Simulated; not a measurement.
The reference is SrTiO₃ in the cubic perovskite structure (space group Pm-3m, No. 221; a = 3.9070 Å).

The other end (x = 1) is CaTiO3 in the cubic perovskite structure (space group Pm-3m, No. 221; a model cell): 11.43 Å³/atom, gap 2.33 eV.

Method: r2SCAN, PAW, 500 eV (no SOC).

Base values:

| Quantity | Result |
|---|---|
| Band gap | 2.26 eV |
| Shortest interatomic distance | 1.953 Å |

It is then changed as follows: Ca replaces 50.0 % of the Sr, ordered in a cell of 10 atoms (starting symmetry P4/mmm) and fully relaxed.

Tabulated Pauling electronegativity and covalent radius: Sr 0.95, 1.95 Å; Ca 1.00, 1.76 Å.

Starting cell:

```yaml
crystal:
  lattice:
    - [-3.87977, 0.00000, 0.00000]
    - [0.00000, -3.87977, -3.87977]
    - [0.00000, -3.87977, 3.87977]
  atoms:
    - { symbol: Sr, position: [0.00000, 0.00000, 0.00000] }
    - { symbol: Ca, position: [0.00000, 0.50000, 0.50000] }
    - { symbol: Ti, position: [0.50000, 0.50000, 0.00000] }
    - { symbol: Ti, position: [0.50000, 0.00000, 0.50000] }
    - { symbol: O, position: [0.00000, 0.50000, 0.00000] }
    - { symbol: O, position: [0.00000, 0.00000, 0.50000] }
    - { symbol: O, position: [0.50000, 0.75000, 0.75000] }
    - { symbol: O, position: [0.50000, 0.25000, 0.25000] }
    - { symbol: O, position: [0.50000, 0.75000, 0.25000] }
    - { symbol: O, position: [0.50000, 0.25000, 0.75000] }
```

Problem. What happens to the gap character?

Solution. The gap character (in this cell's own zone, which can be folded) is indirect, Z → Γ.

Problem. What happens to the band gap?

Solution. The band gap rises by 0.03 eV, from 2.26 eV to 2.29 eV.

Problem. What does the calculation give for the deviation of the volume from the linear after the change?

Solution. The deviation of the volume from the linear (Vegard-type) interpolation comes out as 0.0 %.

Problem. What happens to the shortest interatomic distance?

Solution. The shortest interatomic distance decreases by 0.014 Å (1.953 Å → 1.939 Å).

These are small ordered cells, not random alloys; other orderings at the same x differ. Whether these cells are dynamically stable was not tested. The final runs are not spin-polarised. Many cubic perovskites are stable only at high temperature; tilts and polar distortions were not tested. Labels are those of the standard path for the cell's own space group.
